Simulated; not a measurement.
Reference: In2O3 (P-3m1), PBEsol+D3BJ, rigid bands (plane waves, PAW, scalar-relativistic); axes and stresses refer to this cell.

```
In2O3
1.0
    3.41300     0.00014    -0.00011
   -1.70634     2.95573     0.00007
   -0.00026     0.00004     5.98691
In O
2 3
Cartesian
 -0.00008   0.00001   4.66507
  1.70636   0.98536   1.52137
 -0.00009   0.00001   2.18360
  1.70637   0.98536   4.00284
 -0.00016   1.97057   6.08671
```

The Seebeck coefficient, p-type 1e19 cm⁻³ is 631 μV/K, the Seebeck coefficient, n-type 1e19 cm⁻³ comes out as -88 μV/K and the electron mass along z is 0.117 mₑ.

Change: spin-orbit coupling switched on. What happens to Seebeck coefficient, p-type 1e19 cm⁻³, Seebeck coefficient, n-type 1e19 cm⁻³, electron mass along z?

Seebeck coefficient, p-type 1e19 cm⁻³ moves little, to 631 μV/K; Seebeck coefficient, n-type 1e19 cm⁻³ moves little, to -88 μV/K; electron mass along z moves little, to 0.117 mₑ.

Masses are for dilute carriers at 300 K, harmonic means over directions unless an axis is named. Seebeck coefficients are for the stated density at 300 K, with one relaxation time for all states and whether or not that doping can be reached. Spin-orbit coupling is left out unless a row names it.

In2O3 (P-3m1) is not the form stable at room temperature and pressure; it is a metastable, high-pressure, high- or low-temperature or hypothetical form. PBEsol with a dispersion correction tends to overbind, so the cell can be several per cent short, in bad cases over ten.
